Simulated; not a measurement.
Start from Al in the fcc (Cu type) structure (space group Fm-3m, No. 225; a = 4.0405 Å). Axes: x, y, z lie along the cube axes.

Method: PBE (plane waves to 420 eV, PAW, without spin-orbit coupling).

Before the change:

* **Volume per atom**: 16.49 Å³
* **Pressure**: 0.0 GPa

One thing is altered: biaxial strain −3.06 %, plane normal [111], relaxed out of plane (Cartesian); in-plane vectors clamped, the third vector and the atoms free.

**Question.** What does the calculation give for the volume per atom after the change?

**Answer.** The volume per atom decreases by 0.545 Å³, from 16.49 Å³ to 15.95 Å³.

**Question.** Predict the new pressure.

**Answer.** The pressure (mean of the normal stresses, compression positive) goes from zero to 3.3 GPa.

Stability against distortions was not tested.

The program is a quantum-chemistry and plane-wave code.
